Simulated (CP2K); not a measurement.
Converging shifted k-point meshes: graphite (C, P3m1 with one atom displaced, 4 atoms in the cell)

```
CELL_PARAMETERS angstrom
      2.46738     0.00000     0.00000
     -1.23369     2.13681     0.00000
      0.00000     0.00000     6.73013
ATOMIC_POSITIONS crystal
  C  0.00000 0.00000 0.25743
  C  0.00000 0.00000 0.75000
  C  0.33333 0.66667 0.25000
  C  0.66667 0.33333 0.75000
```

Method: CP2K with PBEsol, GPW, DZVP-MOLOPT-SR-GTH basis, GTH-PBE potentials (GTH_POTENTIALS).

Base settings: CUTOFF = 400 Ry; REL_CUTOFF = 50 Ry; SMEAR/METHOD = GAUSSIAN; SIGMA = 0.1 eV; KPOINTS/SCHEME = MONKHORST-PACK 7 7 3; XC_FUNCTIONAL = PBE:PBESOL; C/BASIS_SET = DZVP-MOLOPT-SR-GTH-q4; C/POTENTIAL = GTH-PBE-q4; METHOD = GPW; EPS_DEFAULT = 1e-10.

Only quantities that move along the ladder and can be compared are tabulated. All meshes of the ladder are shifted off Γ in the plane. In a hexagonal cell this breaks the threefold symmetry and can add spurious in-plane forces, so the force convergence here doesn't carry over to Γ-centred meshes.

The starting cell has typed, rounded lattice constants, without a prior relaxation at this level. Its lattice was rescaled by up to half a per cent. One atom was moved a little off its site on purpose. Values carry the incompleteness of an atom-centred basis. The potentials were made for another functional than the one used.

Steps (KPOINTS/SCHEME): MACDONALD 3 3 1 0.1666666667 0.1666666667 0.5; MONKHORST-PACK 4 4 2; MACDONALD 5 5 2 0.1 0.1 0; MONKHORST-PACK 6 6 2; MACDONALD 7 7 2 0.07142857143 0.07142857143 0; MACDONALD 7 7 3 0.07142857143 0.07142857143 0.1666666667; MACDONALD 8 8 3 0 0 0.1666666667; MACDONALD 9 9 3 0.05555555556 0.05555555556 0.1666666667; MACDONALD 10 10 3 0 0 0.1666666667; MACDONALD 11 11 4 0.04545454545 0.04545454545 0; MONKHORST-PACK 12 12 4; MACDONALD 13 13 4 0.03846153846 0.03846153846 0; MACDONALD 14 14 5 0 0 0.1; MACDONALD 16 16 5 0 0 0.1; MONKHORST-PACK 18 18 6; MACDONALD 20 20 7 0 0 0.07142857143.

Question: What is the coarsest KPOINTS/SCHEME that holds the free energy within 2 meV/atom of the last step, with all finer ones?

Answer: MACDONALD 7 7 2 0.07142857143 0.07142857143 0; the step before is off by 4.3 meV/atom.

Question: What is the coarsest KPOINTS/SCHEME that holds the pressure within 0.5 GPa of the last step, with all finer ones?

Answer: MONKHORST-PACK 4 4 2; the step before is off by 1.3 GPa.

Question: What is the coarsest KPOINTS/SCHEME that holds the forces within 0.02 eV/Å of the last step, with all finer ones?

Answer: MONKHORST-PACK 18 18 6; the step before is off by 0.031 eV/Å.

```tsv
KPOINTS/SCHEME	free energy less the last step's (meV/atom)	pressure less the last step's (GPa)	largest difference of a force vector from the last step's (eV/Å)
MACDONALD 3 3 1 0.1666666667 0.1666666667 0.5	-81.45	-1.27	0.972
MONKHORST-PACK 4 4 2	3.78	0.13	0.766
MACDONALD 5 5 2 0.1 0.1 0	-5.24	-0.04	0.351
MONKHORST-PACK 6 6 2	-4.29	-0.05	0.068
MACDONALD 7 7 2 0.07142857143 0.07142857143 0	0.94	-0.01	0.189
MACDONALD 7 7 3 0.07142857143 0.07142857143 0.1666666667	1.15	0.01	0.192
MACDONALD 8 8 3 0 0 0.1666666667	-0.02	0.01	0.143
MACDONALD 9 9 3 0.05555555556 0.05555555556 0.1666666667	-1.17	-0.01	0.012
MACDONALD 10 10 3 0 0 0.1666666667	0.19	-0.01	0.087
MACDONALD 11 11 4 0.04545454545 0.04545454545 0	0.18	0.01	0.066
MONKHORST-PACK 12 12 4	-0.49	-0.01	0.003
MACDONALD 13 13 4 0.03846153846 0.03846153846 0	-0.01	0.00	0.049
MACDONALD 14 14 5 0 0 0.1	0.11	0.01	0.029
MACDONALD 16 16 5 0 0 0.1	-0.07	0.00	0.031
MONKHORST-PACK 18 18 6	-0.16	0.00	0.003
MACDONALD 20 20 7 0 0 0.07142857143	0.00	0.00	0.000
```
